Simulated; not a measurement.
# As interstitial (NbAs (I4_1md) host)

Method: PBE, PAW (plane waves to 420 eV). Cell and caveats: 72-site cell; 4×4×3 shifted k-points; start: void with 3As1Nb nearest; finite-size errors of tenths of an eV; the relaxation kept the symmetry of the starting site; relaxed from one start, so a lower configuration may exist; flagged in the runs: a host that isn't quite at rest in this cell.

Neighbours after relaxation, in Å: of the As atom: As 2.41, As 2.43, As 2.43, Nb 2.56, Nb 2.56, Nb 2.66, Nb 2.66, Nb 2.66.

Formation energies E_f are those of the neutral cell. Chemical conditions: As-rich (Δμ(As) = 0.00 eV; only phases computed here count, gases as isolated molecules at 0 K); Nb-rich (Δμ(As) = -1.39 eV; only phases computed here count, gases as isolated molecules at 0 K). Reference phases: As: rhombohedral As.

The name describes the start; the neighbours show where the added atom ended.

```json
[
 {"charge": "0", "moment (μB)": "not spin-polarised", "largest move off a lattice site (Å)": "0.46", "E_f, As-rich (eV)": "4.89", "E_f, Nb-rich (eV)": "6.27"}
]
```

Flagged in the runs: a host that isn't quite at rest in this cell.
